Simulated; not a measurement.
Structure of amorphous silicon (Si₆₄) (periodic cell):

```yaml
crystal:
  lattice:
    - [11.16853, 0.05795, -0.27486]
    - [0.05795, 11.01067, 0.13158]
    - [-0.27486, 0.13158, 10.92407]
  atoms:
    - { symbol: Si, position: [0.76670, 0.05911, 0.54791] }
    - { symbol: Si, position: [0.83736, 0.10990, 0.35717] }
    - { symbol: Si, position: [0.60656, 0.30563, 0.23425] }
    - { symbol: Si, position: [0.69195, 0.10851, 0.18714] }
    - { symbol: Si, position: [0.19404, 0.69144, 0.84605] }
    - { symbol: Si, position: [0.13551, 0.26353, 0.11098] }
    - { symbol: Si, position: [0.90430, 0.92459, 0.07868] }
    - { symbol: Si, position: [0.41761, 0.92402, 0.01063] }
    - { symbol: Si, position: [0.62982, 0.71890, 0.60756] }
    - { symbol: Si, position: [0.41019, 0.15570, 0.91471] }
    - { symbol: Si, position: [0.24935, 0.08209, 0.55093] }
    - { symbol: Si, position: [0.83419, 0.70320, 0.67565] }
    - { symbol: Si, position: [0.46948, 0.94558, 0.38947] }
    - { symbol: Si, position: [0.80080, 0.39417, 0.59415] }
    - { symbol: Si, position: [0.24427, 0.37406, 0.75788] }
    - { symbol: Si, position: [0.63238, 0.90527, 0.26572] }
    - { symbol: Si, position: [0.27154, 0.34140, 0.97616] }
    - { symbol: Si, position: [0.05893, 0.36028, 0.45262] }
    - { symbol: Si, position: [0.62924, 0.51321, 0.54695] }
    - { symbol: Si, position: [0.21703, 0.89560, 0.08582] }
    - { symbol: Si, position: [0.67536, 0.92901, 0.83557] }
    - { symbol: Si, position: [0.32898, 0.77363, 0.70761] }
    - { symbol: Si, position: [0.91431, 0.69989, 0.46545] }
    - { symbol: Si, position: [0.97521, 0.51751, 0.56496] }
    - { symbol: Si, position: [0.55945, 0.78190, 0.10628] }
    - { symbol: Si, position: [0.89458, 0.68033, 0.89078] }
    - { symbol: Si, position: [0.95523, 0.54726, 0.19192] }
    - { symbol: Si, position: [0.98955, 0.98433, 0.27847] }
    - { symbol: Si, position: [0.74497, 0.79468, 0.99905] }
    - { symbol: Si, position: [0.05265, 0.83819, 0.93803] }
    - { symbol: Si, position: [0.13706, 0.24297, 0.62391] }
    - { symbol: Si, position: [0.57562, 0.31155, 0.88409] }
    - { symbol: Si, position: [0.78044, 0.43869, 0.24282] }
    - { symbol: Si, position: [0.69765, 0.14087, 0.86120] }
    - { symbol: Si, position: [0.12315, 0.41758, 0.25892] }
    - { symbol: Si, position: [0.42451, 0.10043, 0.67397] }
    - { symbol: Si, position: [0.83001, 0.91227, 0.69304] }
    - { symbol: Si, position: [0.06893, 0.82924, 0.41465] }
    - { symbol: Si, position: [0.38477, 0.74994, 0.39210] }
    - { symbol: Si, position: [0.47034, 0.31219, 0.06259] }
    - { symbol: Si, position: [0.32984, 0.61218, 0.55705] }
    - { symbol: Si, position: [0.85896, 0.31489, 0.40468] }
    - { symbol: Si, position: [0.83310, 0.12886, 0.02906] }
    - { symbol: Si, position: [0.46886, 0.63178, 0.23771] }
    - { symbol: Si, position: [0.47304, 0.25816, 0.39617] }
    - { symbol: Si, position: [0.43702, 0.31005, 0.71851] }
    - { symbol: Si, position: [0.15653, 0.56158, 0.67814] }
    - { symbol: Si, position: [0.46617, 0.09664, 0.14125] }
    - { symbol: Si, position: [0.81168, 0.20507, 0.69654] }
    - { symbol: Si, position: [0.71509, 0.75731, 0.41144] }
    - { symbol: Si, position: [0.46472, 0.91888, 0.79674] }
    - { symbol: Si, position: [0.56070, 0.09050, 0.51871] }
    - { symbol: Si, position: [0.16399, 0.89713, 0.60659] }
    - { symbol: Si, position: [0.97474, 0.27978, 0.96855] }
    - { symbol: Si, position: [0.19606, 0.54193, 0.99965] }
    - { symbol: Si, position: [0.20549, 0.76544, 0.26637] }
    - { symbol: Si, position: [0.00775, 0.17827, 0.77628] }
    - { symbol: Si, position: [0.16745, 0.07045, 0.19771] }
    - { symbol: Si, position: [0.98325, 0.50204, 0.98640] }
    - { symbol: Si, position: [0.44409, 0.42344, 0.53615] }
    - { symbol: Si, position: [0.02690, 0.96392, 0.75969] }
    - { symbol: Si, position: [0.64851, 0.56623, 0.33828] }
    - { symbol: Si, position: [0.32612, 0.10155, 0.34676] }
    - { symbol: Si, position: [0.26026, 0.57021, 0.20519] }
```

Computed with PBE, scalar-relativistic without spin-orbit coupling (plane waves to 420 eV, PAW). Neutral PBE cell, which sets pressure and energy (the geometry was relaxed on one k-point): sampling: a 2×2×2 Γ-centred mesh; Fermi-Dirac width 0.05 eV; no spin polarisation.

A CHGNet melt-quench gave the starting glass, which DFT then relaxed. The hot cell was widened where its pressure passed 15 GPa and was brought back towards the set density. It is the lowest in DFT energy of 2 quenches. It is a model cell: composition and starting density were chosen by hand, and all elements were melted together. No dispersion term was used. A short ab initio anneal came between quench and relaxation. Its density started from a set value of 2.17 and ended at 2.22 g/cm³. Cooling (nominally 120 K/ps over its main leg) ran many orders faster than in experiment, which tends to leave more defects and strain. One small periodic cell is one sample of the glass; other quenches scatter about these values. Volume and shape were free in the relaxation.

**Question.** Give the pressure, the energy against reference phases and the spacing of the highest filled and lowest empty levels.

**Answer.** 
| Item | Value |
|---|---|
| Pressure on a 2×2×2 Γ-centred mesh | 0.07 GPa |
| Largest force and stress component on that mesh (the relaxation ran on one k-point at (1/4, 1/4, 1/4)) | 0.18 eV/Å and 0.3 GPa |
| Energy relative to silicon (lowest mix at this level among the phases computed, not always the ambient ones) | 0.299 eV/atom |
| Gap on a 2×2×2 Γ-centred mesh (PBE) | none: the bands overlap by 0.19 eV |

**Question.** At PBE and the zone centre, how localised are the states just below and above the Fermi level (participation number: the atoms over which a state spreads)?

**Answer.** The highest filled state is spread over 36.1 atoms' worth, largest on Si27, with weights by element (charge in smoothed Voronoi cells) Si 1.00. The lowest empty state is spread over 38.5 atoms' worth, largest on Si9, with weights by element (charge in smoothed Voronoi cells) Si 1.00.

On the 2×2×2 mesh the levels at the Fermi energy are partly filled, while at the zone centre alone the two states lie 0.29 eV apart. A closed spacing in one fast-quenched cell at PBE doesn't show the material to be a metal.

Bonds are counted up to Si-Si 2.68 Å.

A PBE run started with 1 μB on atoms that lack a bond or may hold spare charge lost its moments; other starts weren't tried.
